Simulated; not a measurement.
A 97-atom cell of Be on the Al site + 1 H in wurtzite AlN, charge 0, off equilibrium (a step of a relaxation). Method: PBE, PAW (plane waves to 420 eV). 2×2×2 shifted k-points, no spin polarisation. The relaxation began from host sites, with small random moves. Other starts of this defect can end lower.

```
97
Lattice="9.391 0.000 0.000 0.000 10.844 0.000 0.000 0.000 10.036" Properties=species:S:1:pos:R:3 pbc="T T T"
Be     0.033     1.777     5.044
Al    -0.034     3.627     2.448
Al     1.524     0.874     2.527
Al     1.515     4.502     5.033
N      0.021     1.752     1.909
N     -0.012     3.595     4.354
N      1.589     0.940     4.369
N      1.565     4.523     1.893
Al    -0.003     1.803    10.030
Al    -0.006     3.666     7.482
Al     1.542     0.912     7.458
Al     1.573     4.522    10.025
N     -0.018     1.809     6.976
N     -0.004     3.617     9.421
N      1.564     0.896     9.433
N      1.541     4.552     6.962
Al     0.004     7.236     5.001
Al     0.001     9.030     2.489
Al     1.556     6.324     2.498
Al     1.591     9.991     5.022
N     -0.005     7.224     1.895
N      0.040     9.049     4.367
N      1.570     6.323     4.417
N      1.558     9.942     1.896
Al    -0.009     7.230    10.022
Al     0.000     9.027     7.513
Al     1.564     6.334     7.512
Al     1.559     9.946    10.020
N      0.006     7.235     6.916
N      0.002     9.033     9.420
N      1.570     6.318     9.428
N      1.584     9.929     6.863
Al     3.162     1.842     5.042
Al     3.123     3.619     2.497
Al     4.691     0.905     2.487
Al     4.696     4.526     5.009
N      3.126     1.806     1.909
N      3.119     3.608     4.351
N      4.688     0.900     4.413
N      4.695     4.510     1.903
Al     3.132     1.816    10.024
Al     3.129     3.621     7.520
Al     4.697     0.908     7.521
Al     4.688     4.521    10.027
N      3.124     1.805     6.979
N      3.126     3.619     9.422
N      4.692     0.904     9.419
N      4.691     4.517     6.911
Al     3.132     7.232     4.996
Al     3.136     9.033     2.489
Al     4.699     6.317     2.494
Al     4.697     9.949     5.004
N      3.131     7.235     1.908
N      3.136     9.032     4.416
N      4.697     6.324     4.401
N      4.691     9.948     1.901
Al     3.124     7.236    10.022
Al     3.126     9.028     7.513
Al     4.689     6.322     7.519
Al     4.699     9.933    10.027
N      3.135     7.236     6.917
N      3.135     9.037     9.436
N      4.701     6.319     9.427
N      4.689     9.945     6.923
Al     6.202     1.820     4.998
Al     6.252     3.616     2.498
Al     7.825     0.941     2.542
Al     7.769     4.520     5.023
N      6.266     1.814     1.898
N      6.249     3.577     4.365
N      7.824     0.864     4.455
N      7.832     4.525     1.899
Al     6.266     1.801    10.019
Al     6.266     3.611     7.507
Al     7.875     0.917     7.545
Al     7.817     4.516    10.024
N      6.244     1.809     6.861
N      6.256     3.607     9.429
N      7.831     0.900     9.422
N      7.796     4.569     6.931
Al     6.269     7.227     5.003
Al     6.266     9.029     2.494
Al     7.824     6.320     2.488
Al     7.851     9.994     5.001
N      6.256     7.235     1.896
N      6.263     9.028     4.412
N      7.823     6.318     4.406
N      7.831     9.947     1.902
Al     6.260     7.223    10.016
Al     6.254     9.036     7.519
Al     7.831     6.330     7.508
Al     7.827     9.944    10.030
N      6.268     7.225     6.922
N      6.268     9.036     9.434
N      7.826     6.317     9.430
N      7.829     9.886     6.892
H      0.031     0.292     5.460
```

Task: Which atoms (counted from 1) feel the largest forces, and how much energy is released by the end of this relaxation?

Result: 
```json
[
 {"atom": "Al84", "Fx": "-0.80", "Fy": "-2.25", "Fz": "-0.13", "size (eV/Å)": "2.39"},
 {"atom": "N7", "Fx": "-0.68", "Fy": "-0.32", "Fz": "1.99", "size (eV/Å)": "2.13"},
 {"atom": "Be1", "Fx": "-0.28", "Fy": "1.72", "Fz": "-0.57", "size (eV/Å)": "1.84"},
 {"atom": "Al20", "Fx": "0.49", "Fy": "-1.07", "Fz": "-1.33", "size (eV/Å)": "1.78"},
 {"atom": "N38", "Fx": "0.14", "Fy": "0.34", "Fz": "1.63", "size (eV/Å)": "1.67"},
 {"atom": "Al75", "Fx": "-1.33", "Fy": "-0.60", "Fz": "-0.70", "size (eV/Å)": "1.62"}
]
```
Relaxation lowers the energy by 4.35 eV.
